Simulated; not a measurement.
Consider a (111) superlattice of 17 double layers of GaP and 1 of GaAs (both in the zinc blende type), in-plane lattice that of GaP; the cell holds Ga18P17As1.

Levels used, each named beside its values: PBE (plane waves to 420 eV, PAW); HSE06 (plane waves to 420 eV, PAW). Geometries and values that name no level are of the first. No spin–orbit coupling; PBE gaps are too small against experiment. Its k-point mesh 9×9×1, Fermi–Dirac width 0.01 eV. HSE06 ran on meshes of its own (6×6×1); its edges and gaps are taken over the mesh and over extra points off it, mostly where PBE has its edges.

Question: Predict its period and gap.

Answer: 
```
Quantity                                                                                 Value
-----------------------------------------------------------------------  ---------------------
period                                                                                 57.42 Å
in-plane lattice vector                                                                3.894 Å
strain of bulk GaAs held on this lattice, in plane and along the normal  -4.16 %, then +1.83 %
PBE gap of the superlattice over the mesh and listed points off it                     1.24 eV
HSE06 gap of the superlattice over the mesh and listed points off it                   2.01 eV
```
